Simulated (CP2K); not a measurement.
# Several settings converged on a (100) slab of Li3N (cut from a parent of space group no. 191; 8 atoms in the cell)

```
CELL_PARAMETERS angstrom
      3.63175     0.00000     0.00000
      0.00000     3.85065     0.00000
      0.00000     0.00000    19.24192
ATOMIC_POSITIONS crystal
  Li 0.00000 0.00000 0.36379
  Li 0.00000 0.00000 0.47276
  Li 0.50000 0.50000 0.41828
  N  0.50000 0.00000 0.41828
  Li 0.50000 0.00000 0.52724
  Li 0.50000 0.00000 0.63621
  Li 0.00000 0.50000 0.58173
  N  0.00000 0.00000 0.58173
```

Base method: PBE, GPW, DZVP-MOLOPT-PBE-GTH basis, GTH-PBE potentials (POTENTIAL_UZH) (CP2K).

Base settings: CUTOFF = 400 Ry; REL_CUTOFF = 50 Ry; SMEAR/METHOD = FERMI_DIRAC; ELECTRONIC_TEMPERATURE = 116.05 K; KPOINTS/SCHEME = MONKHORST-PACK 3 3 1; XC_FUNCTIONAL = PBE; Li/BASIS_SET = DZVP-MOLOPT-PBE-GTH-q3; Li/POTENTIAL = GTH-PBE-q3; N/BASIS_SET = DZVP-MOLOPT-PBE-GTH-q5; N/POTENTIAL = GTH-PBE-q5.

Core times come from one kind of shared machine, to one figure; runs under 30 s give none.

**The vacuum**

The mesh stays at the base's, so the ladder's end is converged at best in this setting alone.

Only quantities that move along the ladder and can be compared are tabulated; forces are left out, as grid noise moves with the cell; the gap is left out on so coarse a mesh.

| vacuum between outermost atoms (Å) | free energy less the last step's (meV/atom) |
|---|---|
| 3.0 | -1.06 |
| 4.0 | 3.99 |
| 5.0 | 2.97 |
| 6.0 | 1.71 |
| 7.0 | 0.79 |
| 8.0 | 0.12 |
| 10.0 | 0.00 |
| 12.0 | 0.04 |
| 14.0 | 0.10 |
| 17.0 | -0.21 |
| 20.0 | -0.11 |
| 25.0 | -0.19 |
| 30.0 | 0.00 |

Smallest vacuum between outermost atoms (Å) that holds the free energy within 2 meV/atom of the last step, with all finer ones: 6.0; the step before is off by 3.0 meV/atom.

**The k-point mesh**

Moved along: GAMMA_CENTERED.

Only quantities that move along the ladder and can be compared are tabulated.

| KPOINTS/SCHEME | free energy less the last step's (meV/atom) | largest difference of a force vector from the last step's (eV/Å) | gap on the mesh (eV) |
|---|---|---|---|
| MONKHORST-PACK 2 2 1 | 56.72 | 0.138 | 0.922 |
| MONKHORST-PACK 3 3 1 | 0.49 | 0.031 | 1.131 |
| MONKHORST-PACK 4 4 1 | 0.87 | 0.006 | 1.048 |
| MONKHORST-PACK 5 5 1 | 0.02 | 0.003 | 1.092 |
| MONKHORST-PACK 6 5 1 | 0.02 | 0.001 | 1.093 |
| MONKHORST-PACK 7 6 1 | 0.05 | 0.000 | 1.053 |
| MONKHORST-PACK 8 7 1 | -0.01 | 0.000 | 1.080 |
| MONKHORST-PACK 9 9 1 | 0.00 | 0.000 | 1.069 |
| MONKHORST-PACK 11 10 1 | 0.00 | 0.000 | 1.053 |
| MONKHORST-PACK 12 12 1 | 0.00 | 0.000 | 1.053 |
| MONKHORST-PACK 15 14 1 | 0.00 | 0.000 | 1.053 |
| MONKHORST-PACK 17 16 1 | 0.00 | 0.000 | 1.053 |

Coarsest KPOINTS/SCHEME that holds the free energy within 2 meV/atom of the last step, with all finer ones: MONKHORST-PACK 3 3 1; the step before is off by 57 meV/atom.

Coarsest KPOINTS/SCHEME that holds the forces within 0.01 eV/Å of the last step, with all finer ones: MONKHORST-PACK 4 4 1; the step before is off by 0.031 eV/Å.

The gap on the mesh jumps up and down from mesh to mesh; it is no smooth measure of convergence.

**The cutoff of the density grid**

The mesh stays at the base's, so the ladder's end is converged at best in this setting alone.

Only quantities that move along the ladder and can be compared are tabulated; the gap is left out on so coarse a mesh.

| CUTOFF | free energy less the last step's (meV/atom) | largest difference of a force vector from the last step's (eV/Å) | core time / last (rough) |
|---|---|---|---|
| 200 Ry | -17.09 | 0.508 | – |
| 240 Ry | -11.10 | 0.506 | – |
| 280 Ry | -2.52 | 0.213 | – |
| 340 Ry | -0.72 | 0.050 | – |
| 400 Ry | -0.12 | 0.024 | 0.3 |
| 480 Ry | -0.22 | 0.013 | 0.4 |
| 600 Ry | -0.01 | 0.002 | 0.5 |
| 800 Ry | 0.00 | 0.000 | 1 |

Coarsest CUTOFF that holds the free energy within 2 meV/atom of the last step, with all finer ones: 340 Ry; the step before is off by 2.5 meV/atom.

Coarsest CUTOFF that holds the forces within 0.01 eV/Å of the last step, with all finer ones: 600 Ry; the step before is off by 0.013 eV/Å.

On the base run: the starting cell has typed, rounded lattice constants, without a prior relaxation at this level. The slab is cut from that crystal, and its faces are unrelaxed. Its lattice was rescaled by up to half a per cent. Spin polarisation is off, though cut faces can carry moments; a gap of a slab can lie between surface states. Values carry the incompleteness of an atom-centred basis. Another mesh or the band path of this cell gives a smaller gap, so this value is not converged in the mesh.
